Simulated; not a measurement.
The parent structure is BP in the zinc blende structure (space group F-43m, No. 216; a = 4.5483 Å). Axes: x, y, z lie along the cube axes.

Method: plane-wave PAW DFT at the PBE level (unnamed code 420 eV), spin-orbit coupling left out, earlier PAW set.

For the base:

The valence-band top at Γ comes out as 0.00, 0.00, 0.00 eV.

Now apply this change: compressive biaxial strain of 0.43 % in the plane normal to [001], as in epitaxy on a mismatched substrate; the out-of-plane cell vector and the atoms relax.

Question: How does this affect the out-of-plane strain?

Answer: The out-of-plane strain comes out as +0.19 %.

Question: What does the calculation give for the valence-band top at Γ after the change?

Answer: The valence-band top at Γ (three highest levels, from the VBM) becomes 0.00, 0.00, -0.06 eV (base: 0.00, 0.00, 0.00 eV).

Question: What does the calculation give for the energy relative to the base after the change?

Answer: The energy rises by 0.5 meV/atom.

Question: Predict the new in-plane stress.

Answer: The mean in-plane stress (compression positive) is +1.7 GPa.

The levels and masses belong to the bands next to the band gap. Stability against distortions was not tested.
